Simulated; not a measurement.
Defect: Ir vacancy in AlIr (Pm-3m), neutral cell. The step: a nearby Ir atom hops onto the vacant site; the atom moves 3.03 Å along (0.00, 0.00, 1.00) of the unit cell; the moving atom starts with neighbours 4 Al at 2.58, 4 Al at 2.61; Ir at 3.00, 4 Ir at 3.01 Å and ends with 4 Al at 2.58, 4 Al at 2.61; Ir at 3.00, 4 Ir at 3.01 Å. DFT values are from the program (plane-wave PAW, 420 eV unless said) in a cell of 54 host sites, spin-restricted, static, with no finite-size correction. Forms of the defect that were not tried may lie lower. For the PBE band: the saddle point's order was not checked, and it lies on a symmetry element of the cell, where a band can be held. The barriers are not converged with the k-point mesh, as the two PBE rows show: values on the 2×2×2 mesh, r2SCAN's included, hold for that mesh only, and a difference between functionals on it may not last on a denser one.

```tsv
Level	Forward barrier (eV)	Cost of the band or of the saddle's single point
CHGNet universal potential (has no charge state), its own band	1.81	-
PBE, a 2×2×2 k-point mesh shifted by half a step, band relaxed	4.25	roughly 50 core-minutes
PBE, a 3×3×3 k-point mesh shifted by half a step, same geometries	4.73	around 9 core-minutes (rough)
r2SCAN at 500 eV, a 2×2×2 k-point mesh shifted by half a step, same geometries	(withheld)	very roughly 6 core-minutes
```

**Question.** Some entries are withheld; supply them.

**Answer.** 
- r2SCAN at 500 eV, a 2×2×2 k-point mesh shifted by half a step, same geometries, Forward barrier (eV): 4.44

The program is a code for electronic structure.
